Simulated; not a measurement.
Starting structure for Si on the 1x1 (0001) surface of hexagonal WC (cut with top plane W), one in a 2x2 cell, started at the site 'bridge W-W (span 2.9 Å)'.

Host crystal: hexagonal WC, a metal or without a clear band gap (PBE).

```
CELL_PARAMETERS angstrom
      5.84411     0.00000     0.00000
     -2.92206     5.06115     0.00000
      0.00000     0.00000    28.00000
ATOMIC_POSITIONS crystal
  W  0.00000 0.00000 0.34912
  W  0.00000 0.50000 0.34912
  W  0.50000 0.00000 0.34912
  W  0.50000 0.50000 0.34912
  C  0.33333 0.16667 0.39763
  C  0.33333 0.66667 0.39763
  C  0.83333 0.16667 0.39763
  C  0.83333 0.66667 0.39763
  W  0.00000 0.00000 0.44911
  W  0.00000 0.50000 0.44911
  W  0.50000 0.00000 0.44911
  W  0.50000 0.50000 0.44911
  C  0.33333 0.16667 0.50000
  C  0.33333 0.66667 0.50000
  C  0.83333 0.16667 0.50000
  C  0.83333 0.66667 0.50000
  W  0.00000 0.00000 0.55089
  W  0.00000 0.50000 0.55089
  W  0.50000 0.00000 0.55089
  W  0.50000 0.50000 0.55089
  C  0.33333 0.16667 0.60237
  C  0.33333 0.66667 0.60237
  C  0.83333 0.16667 0.60237
  C  0.83333 0.66667 0.60237
  W  0.00000 0.00000 0.65088
  W  0.00000 0.50000 0.65088
  W  0.50000 0.00000 0.65088
  W  0.50000 0.50000 0.65088
  Si 0.50000 0.25000 0.73660
```

All values below come from PBE (plane waves to 420 eV, PAW).

Slab: 29 atoms, 8.4 Å thick at the start under the adsorbate (thin: gaps and levels are the slab's own); k 6x6x1, smearing 0.1 eV, dipole-corrected; 12 atoms held, the rest relaxed; symmetry of the start imposed; no spin, no spin-orbit, no U, no dispersion correction. Held atoms (counted from 1): 1, 2, 3, 4, 5, 6, 7, 8, 9, 10, 11, 12.

Q: Which atoms move most when this structure relaxes, how far, and what energy is gained?

A: the energy falls by 0.92 eV. At the end Si sits 0.19 Å to the side of the bridge site, bonded to 2 W at 2.445 Å, with a third W farther off at 3.014 Å. In PBE it is, or lies within 0.03 eV of, the lowest of the starts that converged. Moves over a fifth of the largest (Å, atoms counted from 1):

```json
[
 {"atom": "Si29", "Δx": "-0.16", "Δy": "-0.09", "Δz": "-0.48"}
]
```

Path of the relaxation:

```json
[
 {"step": "1", "E − E_final (eV)": "0.921", "largest force component (eV/Å)": "2.767"},
 {"step": "2", "E − E_final (eV)": "0.302", "largest force component (eV/Å)": "1.956"},
 {"step": "3", "E − E_final (eV)": "0.041", "largest force component (eV/Å)": "0.362"},
 {"step": "4", "E − E_final (eV)": "0.008", "largest force component (eV/Å)": "0.115"},
 {"step": "5", "E − E_final (eV)": "0.002", "largest force component (eV/Å)": "0.057"},
 {"step": "6", "E − E_final (eV)": "0.000", "largest force component (eV/Å)": "0.037"},
 {"step": "7", "E − E_final (eV)": "0.000", "largest force component (eV/Å)": "0.010"}
]
```
